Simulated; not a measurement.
Results of PBEsol (plane waves, PAW) for cubic perovskite TlCdF3.

Settings: plane-wave cutoff 520 eV, 8×8×8 k mesh, Fermi–Dirac smearing 0.01 eV, scalar-relativistic PAW data made under PBE.

Energies at three volumes about the minimum:

```csv
V (Å³/atom),E − E_lowest (meV/atom)
16.682,1.48
17.022,0.00
17.363,1.37
```

**Question.** Fit a parabola by hand: where is the minimum, what lattice constant follows, and what is the bulk modulus?

**Answer.** Slopes: (0.00 − 1.48)/(17.022 − 16.682) = -4.353 and (1.37 − 0.00)/(17.363 − 17.022) = 4.018 meV/Å³. Curvature E″ = 2 × (4.018 − (-4.353))/(17.363 − 16.682) = 24.584 meV/Å⁶. From the middle of the first interval, the slope vanishes at V0 = 16.8520 − (-4.353)/24.584 = 17.029 Å³/atom. B = V0 E″ = 17.029 × 24.584 meV/Å³ × 0.1602 GPa per meV/Å³ = 67.1 GPa. With 5 atoms in the cube, a = (5 × 17.029)^(1/3) = 4.399 Å. The full Birch–Murnaghan fit to all volumes gives V0 = 17.022 Å³/atom and B0 = 67.0 GPa.

Measured, for comparison: equilibrium volume per atom 17.04 Å³/atom (temperature not stated, not corrected to a static lattice, from a published cell, temperature and pressure not stated; as tabulated in Moreira and Dias (2007), arXiv:cond-mat/0703451). Computed less measured: equilibrium volume per atom -0.1 %. A static lattice is as a rule a little smaller and stiffer than an uncorrected measurement, which can account for part of this in the equilibrium volume per atom.

Note: the relaxation could not lower the start's symmetry, so the cell can be a saddle point above a distorted one.
